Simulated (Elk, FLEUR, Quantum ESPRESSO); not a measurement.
# GdS (Fm-3m, 2 atoms in the cell) computed with different codes at matched settings

Self-consistent single point.

```
CELL_PARAMETERS angstrom
      0.00000     2.79560     2.79560
      2.79560     0.00000     2.79560
      2.79560     2.79560     0.00000
ATOMIC_POSITIONS crystal
  Gd 0.00000 0.00000 0.00000
  S  0.50000 0.50000 0.50000
```
Moments meant for the start (each program seeds them in its own way; μB, in the order of the atoms Gd S): 7.0 0.0.

All programs got the same cell, k-point mesh and kind of occupations, and the same starting moments (in Quantum ESPRESSO's words: occupations = smearing; smearing = fd; degauss = 0.0099958 Ry; nspin = 2; K_POINTS = automatic 10 10 10 0 0 0); potentials, basis and cutoffs are each program's usual ones.

```
code                                                                                                          model  size of the net moment (μB/atom)           cutoff
----------------  -------------------------------------------------------------------------------------------------  --------------------------------  ---------------
Quantum ESPRESSO                                               PBEsol, SSSP 1.1.2 efficiency (PBE) pseudopotentials                              3.40            50 Ry
FLEUR                                               PBEsol, all-electron FLAPW (FLEUR), scalar-relativistic valence                              3.39  Kmax 4.1 1/bohr
Elk               PBEsol, all-electron FP-LAPW, Elk's shipped species files, APW+lo basis with extra local orbitals                              3.36       rgkmax 7.5
```

The spread over the programs that give each value: size of the net moment within 0.04 μB/atom.

The starting cell comes from a database of computed structures (which also holds hypothetical and non-ambient phases and stackings), without a prior relaxation at this level. On Quantum ESPRESSO's run: Spin-orbit coupling is off. With one magnetic atom in the cell only a parallel order is possible. With U or open f shells several self-consistent states can exist. The f electrons are in the valence without U or exact exchange, which can misplace them near the Fermi level. Spin-orbit terms, which matter for f shells, are left out.

Problem. Why do the programs differ, and what cannot be compared?

Solution. Differences of this kind can come from the potentials, where these differ, and from what each basis and cutoff leave unconverged. The zero of total energies and Fermi levels follows the potentials and each program's conventions, so they are not compared here. FLEUR and Elk treat all electrons, but the usual bases taken here (sphere radii, linearisation, local orbitals, empty states) were not tested for convergence, so the values are no reference for the others. Site moments depend on each program's spheres or projections; the total moment of the cell does not.

Left out of this page: unnamed code (with a known weakness of the program).
